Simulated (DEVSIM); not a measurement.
System: abrupt GaP n-p junction, at 250 K.

```tsv
layer (left to right)	material	thickness (μm)	Nd (cm⁻³)	Na (cm⁻³)	τn (s)	τp (s)
1	GaP	5.70	2.9e16	-	1.1e-6	3.3e-8
2	GaP	84.0	-	4.9e17	1.1e-6	1.1e-6
```

Left contact: ohmic. Right contact: ohmic. Voltage is applied to the left contact. Recombination: SRH at mid-gap, radiative. Mobility is μmin + (μ − μmin)/(1 + (N/Nref)^α).

This is a model device: material constants are rounded textbook-type values typed into the input, and sizes, dopings and lifetimes were drawn at random. Values at 300 K; Nc and Nv go as T^1.5, mobilities as T to minus their exponent, the gap by Varshni's rule with the affinity fixed.

| parameter | GaP |
|---|---|
| gap (eV) | 2.26 |
| affinity (eV) | 3.8 |
| permittivity | 11.1 |
| Nc (cm⁻³) | 1.8e19 |
| Nv (cm⁻³) | 1.9e19 |
| μn (cm²/Vs) | 250 |
| μp (cm²/Vs) | 150 |
| μn,min | 10 |
| μp,min | 10 |
| Nref,n | 4.4e18 |
| Nref,p | 1e18 |
| αn | 0.8 |
| αp | 0.85 |
| T exponent of μn | 1.6 |
| T exponent of μp | 1.98 |
| B (cm³/s) | 1e-13 |
| Varshni α (eV/K) | 0.00058 |
| Varshni β (K) | 372 |

Model (solved in DEVSIM): 1D drift-diffusion, Boltzmann statistics, complete ionisation; no tunnelling, impact ionisation, image-force lowering or self-heating.

Question: Tabulate band edges, carrier densities and field at -2.05 V on the left contact.

Answer: Energies count from the Fermi level of the right contact; mesh points crowd at the junctions.

| x (μm) | Ec (eV) | Ev (eV) | n (cm⁻³) | p (cm⁻³) | field (V/cm) |
|---|---|---|---|---|---|
| 0.000 | 2.183 | -0.097 | 2.9e16 | < 1e2 | -39 |
| 0.04513 | 2.183 | -0.097 | 2.9e16 | 2.2e14 | -39 |
| 0.1826 | 2.182 | -0.097 | 3.0e16 | 8.9e14 | -37 |
| 0.5681 | 2.181 | -0.099 | 3.2e16 | 2.7e15 | -33 |
| 2.418 | 2.175 | -0.104 | 3.9e16 | 1.0e16 | -23 |
| 4.544 | 2.171 | -0.108 | 4.8e16 | 1.9e16 | -18 |
| 5.312 | 2.170 | -0.109 | 5.0e16 | 2.1e16 | -16 |
| 5.624 | 2.170 | -0.110 | 5.1e16 | 2.3e16 | 110 |
| 5.689 | 2.190 | -0.090 | 2.0e16 | 5.9e16 | 15000 |
| 5.724 | 2.235 | -0.044 | 2.4e15 | 4.9e17 | 460 |
| 5.815 | 2.236 | -0.044 | 2.4e15 | 4.9e17 | ≈ 0 |
| 6.255 | 2.235 | -0.044 | 2.4e15 | 4.9e17 | ≈ 0 |
| 7.417 | 2.235 | -0.044 | 2.3e15 | 4.9e17 | ≈ 0 |
| 10.71 | 2.234 | -0.046 | 2.0e15 | 4.9e17 | ≈ 0 |
| 26.65 | 2.228 | -0.051 | 1.2e15 | 4.9e17 | ≈ 0 |
| 59.40 | 2.217 | -0.062 | 3.9e14 | 4.9e17 | ≈ 0 |
| 79.65 | 2.210 | -0.069 | 1.2e14 | 4.9e17 | ≈ 0 |
| 86.23 | 2.208 | -0.072 | 4.4e13 | 4.9e17 | ≈ 0 |
| 88.89 | 2.207 | -0.073 | 1.0e13 | 4.9e17 | ≈ 0 |
| 89.45 | 2.207 | -0.073 | 3.3e12 | 4.9e17 | ≈ 0 |
| 89.63 | 2.207 | -0.073 | 9.3e11 | 4.9e17 | ≈ 0 |
| 89.70 | 2.207 | -0.073 | < 1e2 | 4.9e17 | ≈ 0 |
